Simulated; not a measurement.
## Response to strain in GaP

Consider GaP in the zinc blende structure (space group F-43m, No. 216; a = 5.506 Å). Axes: x, y, z lie along the cube axes.

Strains are applied to the cell and any free atomic positions relax.

Level of theory: PBE, PAW, 420 eV (scalar-relativistic without spin-orbit coupling).

Question: Only one of these has a direct gap. Which?
(A) isotropic strain +1.35 %
(B) strain tensor (xx, yy, zz, yz, xz, xy) = (+2.16, −1.98, −1.74, +0.76, +0.69, +0.30) %
(C) isotropic strain −0.93 %
(D) strain tensor (xx, yy, zz, yz, xz, xy) = (−1.45, −2.11, +0.77, −0.43, −0.86, −0.50) %

Answer: A, isotropic strain +1.35 %. Computed: strain tensor (xx, yy, zz, yz, xz, xy) = (+2.16, −1.98, −1.74, +0.76, +0.69, +0.30) %: indirect, Γ → Γ–V (87 % along); strain tensor (xx, yy, zz, yz, xz, xy) = (−1.45, −2.11, +0.77, −0.43, −0.86, −0.50) %: indirect, Γ → Γ–V (87 % along); isotropic strain −0.93 %: indirect, Γ → Γ–X (87 % along); isotropic strain +1.35 %: direct at Γ

Stability against distortions was not tested. The real GaP has an indirect gap at ambient pressure; PBE orders its close-lying valleys differently. Labels are those of the standard path for the cell's own space group.
